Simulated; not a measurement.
Results of rVV10 (plane waves, PAW) for rock-salt PrN.

Run with plane-wave cutoff 500 eV, spin-polarised with parallel moments, scalar-relativistic PAW data made under PBE.

Computed at the level's own relaxed cell.

**Question.** What does this level give for the volume per atom and equilibrium lattice constant a?

**Answer.** 
volume per atom: 16.70 Å³/atom
equilibrium lattice constant a: 5.112 Å

Note: the magnetic order was assumed, not searched for or taken from measurement; the 4f shell is treated without U or exact exchange, so its levels and filling can be wrong.

Spin–orbit coupling is not included.

The computed numbers hold no vibrational or temperature effects.

The program is a quantum-chemistry and plane-wave code.
